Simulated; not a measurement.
Unnamed-code run on a sheet of CdI₂ (3 atoms in the cell): self-consistent single point.

Level of theory: HSE06, default PAW files made with PBE (plane waves; the unnamed code).

```yaml
crystal:
  lattice:
    - [4.24000, 0.00000, 0.00000]
    - [-2.12000, 3.67195, 0.00000]
    - [0.00000, 0.00000, 17.44736]
  atoms:
    - { symbol: Cd, position: [0.00021, 0.98071, 0.49743] }
    - { symbol: I, position: [0.29658, 0.64409, 0.60294] }
    - { symbol: I, position: [0.70321, 0.37520, 0.39962] }
```

Reference input (self-consistent single point, DFT, PBE, plane waves, default PAW files): basis.ecutwfc = 420 eV; kpoints.mp_grid.grid = 9 9 1; hamiltonian.xc = pbe; hamiltonian.pseudopotentials = {kind: paw} (the program's default PAW files); scf.occupations.method = gaussian; scf.occupations.width = 0.136 eV. This run's input differs from it in these lines:

Unnamed-code input:
```diff
@@ -10,7 +10,7 @@
 basis:
-  ecutwfc: 420.0
+  ecutwfc: 295.0
 kpoints:
-  mp_grid: { grid: [9, 9, 1] }
+  mp_grid: { grid: [7, 7, 1] }
 hamiltonian:
-  xc: pbe
+  xc: hse06
   pseudopotentials: { kind: paw }
```

Output, abridged:

```
   [... inner SCF lines left out ...]
SCF 1 stopped early in 4 iterations: F = -23281.609845 eV  dr2 = 1.10e-4
Functional: x = pbe(κ = 0.804, μ = 0.2195149727645171) + 0.25 (exact − pbe) at short range (hse, ω = 0.20786987370883472 Å⁻¹), c = pbe(β = 0.06672455060314922); HSE06 as pw.x's `hse` composes it (authors' and Libxc's form: `xc: wpbeh`)
Exchange kernel: α = 0.2500, screened, ω = 0.2079 Å⁻¹, Wigner–Seitz truncation, v(0) = 1044.9082 eV·Å³, q-mesh 7×7×1, nearest image of the exchange supercell L = 17.45 Å, pair-density grid 20×20×75, without the augmentation charges, whose exchange [...]
   [... lines left out ...]
hybrid outer 2: dexx = +6.042e-7 eV, tail = 3.38e-8 eV, Δε = 3.01e-3 eV (about 1.01e-4 eV left of the loop's levels), ΔF = 1.14e-2 eV/Å (tail 1.81e-3)
Exchange kernel: α = 0.2500, screened, ω = 0.2079 Å⁻¹, Wigner–Seitz truncation, v(0) = 1044.9082 eV·Å³, q-mesh 7×7×1, nearest image of the exchange supercell L = 17.45 Å, pair-density grid 20×20×75, without the augmentation charges, whose exchange [...]
SCF 4 converged in 2 iterations: F = -23294.882739 eV  dr2 = 1.34e-10
hybrid outer 3: dexx = +4.653e-10 eV, tail = 2.95e-10 eV, Δε = 1.09e-4 eV (about 1.86e-5 eV left of the loop's levels), ΔF = 2.64e-4 eV/Å (tail 1.65e-4)
solve of the band table under the exchange operator …
hybrid SCF converged: 3 outer / 14 inner (+4 warm-up), last move |dexx| = 4.65e-10 eV, tail = 2.95e-10 eV
Stability not checked (fock_operator)
Free energy (F): -23294.882739 eV
Frozen-core exchange: fock
Internal energy: -23294.882739 eV  (E = F + TS)
E sigma→0 (E₀):  -23294.882739 eV
Fermi energy:    -0.213041 eV
--- Forces (eV/Å), atoms counted from 1 ---
   [... lines left out ...]
  atom   3  I     -0.05032925    -0.35726020    -0.14319981
--- Stress (GPa, compression-positive) ---
        0.127936       0.029680       0.180761
        0.029680       0.242084       0.332565
        0.180761       0.332565      -0.269472
  P = ⅓ Tr σ = 0.0335 GPa (0.335 kbar)
  The stress holds the Pulay correction. Without it, at fixed plane waves, as pw.x and ABINIT print it: P = -2.1785 GPa
```

The run converged, with 18 iterations in all over 4 SCF loops. Against the reference run the largest force, on Cd, moves little (0.639 to 0.649 eV/Å), but the iodine atoms' forces along z change strongly (atom 2 from -0.213 to -0.377 eV/Å, atom 3 from -0.287 to -0.143 eV/Å), and the gap on the mesh goes from 2.317 to 3.306 eV.

The starting cell was generated: these elements placed on a structure prototype, without a prior relaxation; it need not be a known phase or ordering of this composition. Its atoms were displaced at random. Spin-orbit coupling is off. The cutoff lies below the one recommended for these files.

Cost on one core of a shared machine: roughly 10 min.
